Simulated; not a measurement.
Start from ZnSe in the zinc blende structure (space group F-43m, No. 216).

```xyz
2
Lattice="0.0000 2.8665 2.8665 2.8665 0.0000 2.8665 2.8665 2.8665 0.0000" Properties=species:S:1:pos:R:3 pbc="T T T"
Se     4.2998     4.2998     4.2998
Zn     0.0000     0.0000     0.0000
```

Cartesian axes are those of the cell as printed.

All numbers come from DFT with PBE, PAW potentials and a 420 eV plane-wave cutoff, no SOC.

Base values:

The band gap is 1.15 eV and the shortest interatomic distance is 248.2 pm. The smallest direct gap is 1.15 eV.

The change: a free-standing slab of 1 layer (2 atoms, 2 a layer) is cut normal to [110], with 15 Å of vacuum and the in-plane cell held at bulk.

Question: What happens to the band gap, shortest interatomic distance, gap character and smallest direct gap?

Answer: The band gap goes up by 0.76 eV to 1.91 eV; the shortest interatomic distance decreases by 22.37 pm to 225.9 pm; the gap character amounts to indirect, U → Γ; the smallest direct gap goes up by 0.854 eV (1.15 eV → 2.01 eV).

Semilocal Kohn–Sham gaps tend to fall short of experiment. Stability against distortions was not tested. Labels are those of the standard path for the cell's own space group.
